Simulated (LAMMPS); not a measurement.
Symmetric tilt boundaries about [001] in Ni (fcc) at 0 K, each the lowest of many starting structures.

Model: classical force field (static), pair style eam, the elements' _smf7.eam files (smf7) (LAMMPS).

```tsv
rotation (°)	energy	Σ	excess volume	plane
58.1	1.43 J/m²	53	0.34 Å	(950)
59.5	1.40 J/m²	65	0.33 Å	(740)
61.9	1.34 J/m²	17	0.31 Å	(530)
63.2	1.33 J/m²	233	0.30 Å	(13 8 0)
64	1.32 J/m²	89	0.30 Å	(850)
67.4	1.23 J/m²	13	0.28 Å	(320)
71.1	1.14 J/m²	37	0.24 Å	(750)
72.1	1.11 J/m²	185	0.23 Å	(11 8 0)
73.7	1.04 J/m²	25	0.26 Å	(430)
77.3	0.887 J/m²	41	0.22 Å	(540)
79.6	0.779 J/m²	61	0.19 Å	(650)
82.4	0.634 J/m²	113	0.14 Å	(870)
```

Caution (rows 77.3; 79.6; 82.4): the lowest energy was reached by under three starts, so a lower structure may have been missed.
